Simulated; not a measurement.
Surface energy of the (221) surface of fcc Pb in its 1x1 cell, outermost plane spacing 0.84 Å in the ideal cut, worked from total energies, which count from the potentials' own zero.

Computed with PBEsol, at the PBE geometry (plane waves to 420 eV, PAW).

Slab: 13 atoms, 10.1 Å thick at the start (thin: gaps and levels are the slab's own); k 11x4x1, smearing 0.1 eV, dipole-corrected; single point; on the structure that PBE left under its start's symmetry; no spin, no spin-orbit, no U.

```tsv
quantity	value
slab, Pb13	-152812.1492 eV
bulk cell, Pb, on the slab's in-plane mesh	-11754.9279 eV
area of one face	38.082 Å²
```

Task: What surface energy follows, as the mean over the slab's two faces?

Result: the slab holds N = 13 bulk cells, so E(slab) − N·E(bulk) = 1.914 eV. Divided by 2A = 76.16 Å² this is 25.1 meV/Å², and with 1 eV/Å² = 16.02 J/m², γ = 0.40 J/m².
